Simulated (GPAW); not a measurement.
GPAW run on CaF2 (I4mm, 3 atoms in the cell): self-consistent single point

Method of the run: PBE, GPAW PAW datasets PBE (gpaw-data 1.0.1) (plane waves; GPAW).

The input file:

```python
from ase import Atoms
from ase.units import GPa
from gpaw import GPAW

atoms = Atoms(['Ca', 'F', 'F'],
              cell=[[0.000000, 2.743650, 2.743650],
                    [2.743650, 0.000000, 2.743650],
                    [2.743650, 2.743650, 0.000000]],
              scaled_positions=[[0.009112, 0.009112, -0.009112],
                                [0.250000, 0.250000, 0.250000],
                                [0.750000, 0.750000, 0.750000]],
              pbc=True)

calc = GPAW(mode={'name': 'pw', 'ecut': 950},
            xc='PBE',
            kpts={'size': (4, 4, 4), 'gamma': True},
            occupations={'name': 'fermi-dirac', 'width': 0.02},
            nbands=-8,
            convergence={'forces': 0.001, 'bands': -6},
            symmetry={'symmorphic': False, 'tolerance': 0.0005},
            maxiter=120,
            txt='-')

atoms.calc = calc

energy = atoms.get_potential_energy()
print('Energy (eV):', round(energy, 6))
forces = atoms.get_forces()
print('Forces (eV/Ang):')
print(forces.round(5))
stress = atoms.get_stress()
print('Stress (GPa, Voigt):', (stress / GPa).round(4))
```

Output (repeated stretches shortened):

```
Input parameters:
  convergence: {bands: -6,
                forces: 0.001}
  kpts: {gamma: True,
         size: (4, 4, 4)}
  maxiter: 120
  mode: {ecut: 950,
         name: pw}
  nbands: -8
  occupations: {name: fermi-dirac,
                width: 0.02}
  symmetry: {symmorphic: False,
             tolerance: 0.0005}
  xc: PBE

species:
  Ca:
    name: Calcium
    Z: 20.0
    valence: 10
    core: 10
    charge: 0.0
    file: Ca.PBE.gz

    # Using partial waves for Ca as LCAO basis

  F:
    name: Fluorine
    Z: 9.0
    valence: 7
    core: 2
    charge: 0.0
    file: F.PBE.gz

    # Using partial waves for F as LCAO basis

Reference energy: -23939.030803  # eV

Spin-paired calculation

Convergence criteria:
 Maximum [total energy] change in last 3 cyles: 0.0005 eV / valence electron
 Maximum integral of absolute [dens]ity change: 0.0001 electrons / valence electron
 Maximum integral of absolute [eigenst]ate change: 4e-08 eV^2 / valence electron
 Maximum change in the atomic [forces] across last 2 cycles: 0.001 eV/Ang OR
Maximum error relative to the maximum force is below inf
 Maximum number of scf [iter]ations: 120

Symmetries present (total): 8
Symmetries with fractional translations: 0
64 k-points: 4 x 4 x 4 Monkhorst-Pack grid + [1/8,1/8,1/8]
13 k-points in the irreducible part of the Brillouin zone
       k-points in crystal coordinates                weights
   0:     0.00000000    0.00000000    0.00000000          1/64
   1:     0.25000000   -0.25000000    0.50000000          2/64
   2:     0.25000000    0.00000000    0.25000000          4/64
   [... 7 lines left out ...]
          ...
  12:     0.50000000    0.50000000    0.50000000          4/64

Wave functions: Plane wave expansion
  Cutoff energy: 950.000 eV
  Number of coefficients (min, max): 2706, 2778
  Pulay-stress correction: 0.000000 eV/Ang^3 (de/decut=0.000000)

Occupation numbers: Fermi-Dirac:
  width: 0.0200  # eV

Eigensolver

Densities:
  Coarse grid: 28*28*28 grid
  Fine grid: 56*56*56 grid
  Total Charge: 0.000000

Density mixing:
  Method: separate
  Backend: pulay
  Linear mixing parameter: 0.05
  old densities: 5
  Damping of long wavelength oscillations: 50

Hamiltonian:
  XC and Coulomb potentials evaluated on a 56*56*56 grid
  External potential:
    NoExternalPotential

XC parameters: PBE with 2 nearest neighbor stencil

Number of atoms: 3
Number of atomic orbitals: 13
Number of bands in calculation: 20
Number of valence electrons: 24
Bands to converge: 14

Density initialized from atomic densities
  13 bands from LCAO basis set
  7 bands from random numbers

Atomic positions and initial magnetic moments

Positions:
   0 Ca    -0.000000   -0.000000    0.050000    ( 0.0000,  0.0000,  0.0000)
   1 F      1.371825    1.371825    1.371825    ( 0.0000,  0.0000,  0.0000)
   2 F      4.115475    4.115475    4.115475    ( 0.0000,  0.0000,  0.0000)

Unit cell:
           periodic     x           y           z      points  spacing
  1. axis:    yes    0.000000    2.743650    2.743650    28     0.1131
  2. axis:    yes    2.743650    0.000000    2.743650    28     0.1131
  3. axis:    yes    2.743650    2.743650    0.000000    28     0.1131

  Lengths:   3.880107   3.880107   3.880107
  Angles:   60.000000  60.000000  60.000000

Effective grid spacing dv^(1/3) = 0.1235

     iter     time        total  log10-change:
                         energy   eigst   dens  force
iter:   1 --:--:--   -18.255664   +1.80
iter:   2 --:--:--   -18.042280   +0.51  -1.19
iter:   3 --:--:--   -17.413315   +0.22  -1.23
iter:   4 --:--:--   -17.414057   -0.64  -1.49
iter:   5 --:--:--   -17.540986   -0.41  -1.47
iter:   6 --:--:--   -17.462300   -1.17  -1.79
iter:   7 --:--:--   -17.465855   -1.98  -2.76
iter:   8 --:--:--   -17.461897c  -2.61  -2.38
iter:   9 --:--:--   -17.461496c  -3.10  -2.94
iter:  10 --:--:--   -17.461377c  -4.66  -3.25
iter:  11 --:--:--   -17.461423c  -5.23  -3.41
iter:  12 --:--:--   -17.461360c  -4.35  -3.40
iter:  13 --:--:--   -17.461358c  -5.87  -3.94
iter:  14 --:--:--   -17.461358c  -6.95  -4.71c
iter:  15 --:--:--   -17.461358c  -7.72c -4.80c
iter:  16 --:--:--   -17.461358c  -7.33  -4.81c
iter:  17 --:--:--   -17.461358c  -8.09c -4.94c -2.87
iter:  18 --:--:--   -17.461358c  -8.83c -5.09c -3.78c

Converged after 18 iterations.

Dipole moment: (-0.000000, -0.000000, -0.914711) |e|*Ang

Energy contributions relative to reference atoms: (reference = -23939.030803)

Kinetic:        +19.454896
Potential:      -17.689093
External:        +0.000000
XC:             -18.663316
Entropy (-ST):   -0.000000
Local:           -0.563845
SIC:             +0.000000
--------------------------
Free energy:    -17.461358
Extrapolated:   -17.461358

Showing only first 2 kpts
 Kpt  Band  Eigenvalues  Occupancy
  0    10      0.60667    2.00000
  0    11      0.60667    2.00000
  0    12      8.06377    0.00000
  0    13      9.94539    0.00000

  1    10      0.57903    2.00000
  1    11      0.78511    2.00000
  1    12      9.25296    0.00000
  1    13     10.50160    0.00000

Fermi level: 2.97411

Gap: 7.197 eV
Transition (v -> c):
  (s=0, k=6, n=11, [0.50, 0.00, 0.50]) -> (s=0, k=0, n=12, [0.00, 0.00, 0.00])
Direct/indirect transitions are different
Direct gap: 7.457 eV
Transition at: (s=0, k=0, n=11, [0.00, 0.00, 0.00])
Energy (eV): -17.461358

Forces in eV/Ang:
  0 Ca    0.00000    0.00000   -0.20823
  1 F     0.00000    0.00000    0.10385
  2 F     0.00000    0.00000    0.10385

Stress tensor:
    -0.001290     0.000000     0.000000
     0.000000    -0.001290     0.000000
     0.000000     0.000000    -0.000987
Stress (GPa, Voigt): [-0.2066 -0.2066 -0.1582  0.      0.      0.    ]
```

The run converged in 18 iterations. GPAW prints stress with tension positive.

At such cutoffs GPAW's stress carries a finite-basis (Pulay) error, which enters relaxed cells too; its log prints stress with tension positive.

The starting cell has typed, rounded lattice constants, without a prior relaxation at this level. Its lattice was rescaled by up to half a per cent. One atom was moved a little off its site on purpose.
